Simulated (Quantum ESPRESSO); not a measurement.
Density of states of a (001) slab of ZrB2 (cut from a parent of space group no. 191; 9 atoms in the cell).

```
ZrB2
1.0
    3.24006     0.00000     0.00000
   -1.62003     2.80597     0.00000
    0.00000     0.00000    24.88100
Zr B
3 6
Direct
  0.00000   0.00000   0.39292
  0.00000   0.00000   0.53569
  0.00000   0.00000   0.67847
  0.33333   0.66667   0.32153
  0.66667   0.33333   0.32153
  0.33333   0.66667   0.46431
  0.66667   0.33333   0.46431
  0.33333   0.66667   0.60708
  0.66667   0.33333   0.60708
```

Level of theory: PBE, GBRV 1.5 ultrasoft (PBE) pseudopotentials (plane waves; Quantum ESPRESSO).

SCF settings: ecutwfc = 40 Ry; ecutrho = 320 Ry; occupations = smearing; smearing = cold; degauss = 0.0099958 Ry; potentials = {Zr: zr_pbe_v1.uspp.F.UPF, B: b_pbe_v1.4.uspp.F.UPF}; K_POINTS = automatic 6 6 1 0 0 0; conv_thr = 1e-10 Ry; mixing_beta = 0.3. Keys of the DOS step: nscf.calculation = nscf; nscf.verbosity = high; nscf.nbnd = 37; nscf.startingwfc = random; nscf.diago_thr_init = 1e-06; nscf.diagonalization = cg; nscf.K_POINTS = automatic 18 18 1 0 0 0; dos.x.fildos = dos.dat; dos.x.Emin = -15 eV; dos.x.Emax = 30 eV; dos.x.DeltaE = 0.05 eV; dos.x.ngauss = 0; dos.x.degauss = 0.00735 Ry.

The starting cell comes from a database of computed structures (which also holds hypothetical and non-ambient phases and stackings), without a prior relaxation at this level. The slab is cut from that crystal, and its faces are unrelaxed. Its lattice was rescaled in the plane by a random factor within 2.5 % of one. Spin polarisation is off, though cut faces can carry moments; the slab shows no gap. The two faces of this cut differ, and no dipole correction was used.

Total DOS (both spins), as means of the tabulated values in each energy bin; the zero is the program's Fermi level or highest filled level, and the curve is cut to this window:

```csv
E (eV),states/eV/cell
-7.80,1.59
-7.40,2.05
-7.00,1.80
-6.60,1.40
-6.20,1.11
-5.80,2.13
-5.40,1.83
-5.00,2.46
-4.60,2.76
-4.20,3.47
-3.80,2.39
-3.40,4.31
-3.00,5.36
-2.60,4.04
-2.20,6.11
-1.80,3.56
-1.40,4.22
-1.00,3.17
-0.60,3.00
-0.20,5.22
0.20,3.90
0.60,1.95
1.00,2.36
1.40,3.16
1.80,3.53
2.20,4.26
2.60,5.04
```

Around zero the curve holds about 4.8 states/eV/cell.
